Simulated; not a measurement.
AgI (Fm-3m, No. 225, 2 atoms in the cell; start mp-22919; rocksalt structure, which AgI takes under pressure, not its phase at ambient conditions) was calculated with HSE06 form with 10 % exact exchange (plane waves, PAW).

Numerical settings: plane-wave cutoff 460 eV, 8×8×8 k mesh, Fermi–Dirac smearing 0.01 eV, no spin polarisation, scalar-relativistic PAW data made under PBE.

Cell (relaxed with PBEsol):

```
CELL_PARAMETERS angstrom
      0.00000     2.99262     2.99262
      2.99262     0.00000     2.99262
      2.99262     2.99262     0.00000
ATOMIC_POSITIONS crystal
  Ag 0.00000 0.00000 0.00000
  I  0.50000 0.50000 0.50000
```

**Question.** What does this level give for the band gap and smallest direct gap on the k points sampled?

**Answer.** 
* **band gap**: 0.92 eV (on the SCF k mesh)
* **smallest direct gap on the k points sampled**: 3.05 eV

Note: cell and atoms aren't relaxed at this level (pressure 3.6 GPa).

Spin–orbit coupling is not included; with these elements it can move the gap by several tenths of an eV or more.

Computed values are for the static lattice.

A start named mp-… is a Materials Project structure, which need not be a measured phase.

The program is an electronic-structure code.
